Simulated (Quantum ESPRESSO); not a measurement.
A user runs Quantum ESPRESSO on a (001) slab of TaC (cut from a parent of space group no. 225; 8 atoms in the cell) and asks whether the run is sound. The aim is a self-consistent single point with DFT, PBE, plane waves, GBRV 1.5 ultrasoft (PBE) pseudopotentials.

Cell that was meant: a = 3.1039 Å, b = 4.3896 Å, c = 20.7016 Å, α = 90.00°, β = 90.00°, γ = 135.00°.

Part of the input:

```fortran
  occupations = 'smearing'
  smearing = 'gauss'
  degauss = 0.0073499
  tot_charge = -1
/
&electrons
  conv_thr = 1.0d-10
```

Log, with long lists cut:

```
     Message from routine setup:
     using ibrav=0 with symmetry is DISCOURAGED, use correct ibrav instead
     G-vector sticks info
   [... lines left out ...]
        k(    2) = (   0.0000000   0.1250000   0.0000000), wk =   0.1250000
        k(    3) = (   0.0000000   0.2500000   0.0000000), wk =   0.1250000
   [... 12 lines left out ...]

     Dense  grid:   130131 G-vectors     FFT dimensions: (  36,  48, 225)

     Smooth grid:    46073 G-vectors     FFT dimensions: (  24,  36, 160)

     Initial potential from superposition of free atoms

     starting charge      67.9954, renormalised to      69.0000

     negative rho (up, down):  3.826E-01 0.000E+00
     Self-consistent Calculation

     iteration #  1     ecut=    40.00 Ry     beta= 0.30

     negative rho (up, down):  8.750E-01 0.000E+00

     total energy              =    -598.03946471 Ry
     estimated scf accuracy    <     361.02086825 Ry

     iteration #  2     ecut=    40.00 Ry     beta= 0.30

     negative rho (up, down):  8.598E-01 0.000E+00

     total energy              =    -614.20594583 Ry
     estimated scf accuracy    <      10.24562423 Ry

     iteration #  3     ecut=    40.00 Ry     beta= 0.30

     negative rho (up, down):  7.917E-01 0.000E+00

     total energy              =    -612.98482997 Ry
     estimated scf accuracy    <       6.16691874 Ry

   [... 39 blocks of this kind left out ...]

     iteration # 43     ecut=    40.00 Ry     beta= 0.30

     negative rho (up, down):  3.985E-01 0.000E+00

     total energy              =    -613.09087215 Ry
     estimated scf accuracy    <          2.2E-10 Ry

     iteration # 44     ecut=    40.00 Ry     beta= 0.30

     negative rho (up, down):  3.985E-01 0.000E+00
     End of self-consistent calculation

     the Fermi energy is     7.5576 ev

!    total energy              =    -613.09087217 Ry
     estimated scf accuracy    <          8.5E-11 Ry
     smearing contrib. (-TS)   =      -0.00198906 Ry
     internal energy E=F+TS    =    -613.08888312 Ry

     convergence has been achieved in  44 iterations

     negative rho (up, down):  3.985E-01 0.000E+00

     Forces acting on atoms (cartesian axes, Ry/au):

     atom    1 type  1   force =     0.00000000    0.00000000   -0.03756110
     atom    2 type  1   force =     0.00000000    0.00000000   -0.05336006
     atom    3 type  1   force =     0.00000000    0.00000000    0.05336006
     atom    4 type  1   force =     0.00000000    0.00000000    0.03756110
   [... lines left out ...]
     Total force =     0.138479     Total SCF correction =     0.000048
   [... lines left out ...]

     negative rho (up, down):  3.985E-01 0.000E+00
          total   stress  (Ry/bohr**3)                   (kbar)     P=       84.19
   0.00065348   0.00000000   0.00000000           96.13        0.00        0.00
   0.00000000   0.00065348  -0.00000000            0.00       96.13       -0.00
   0.00000000  -0.00000000   0.00041004            0.00       -0.00       60.32

   JOB DONE.
```

Is anything amiss in this input, and did it matter?

The run is not sound. The fault is an unintended net charge. A charged periodic cell changes the electron count and is neutralised by a uniform background, so energy, forces and pressure belong to another system. To fix it, remove the charge. The run converged in 44 iterations without an error; against the sound input the largest force goes from 2.009 to 1.872 eV/Å. The full log also holds: “c_bands:  1 eigenvalues not converged”.

An input that runs soundly differs in these lines (not the only fix; some lines may just follow from the change or write a value another way):
```diff
-  tot_charge = -1
```

With that input, the run converged in 33 iterations: free energy E − TS -8349.1035 eV; Fermi level (on the code's own zero) 7.04 eV; pressure averaged over the cell with its vacuum 0.64 GPa; largest force (vector length) 2.009 eV/Å (DFT, PBE, plane waves, GBRV 1.5 ultrasoft (PBE) pseudopotentials).

On the sound input: the starting cell comes from a database of computed structures (which also holds hypothetical and non-ambient phases and stackings), without a prior relaxation at this level. The slab is cut from that crystal, and its faces are unrelaxed. Its lattice was rescaled in the plane by a random factor within 2.5 % of one. Spin-orbit coupling is off. Spin polarisation is off. Forces in this geometry exceed 1 eV/Å.
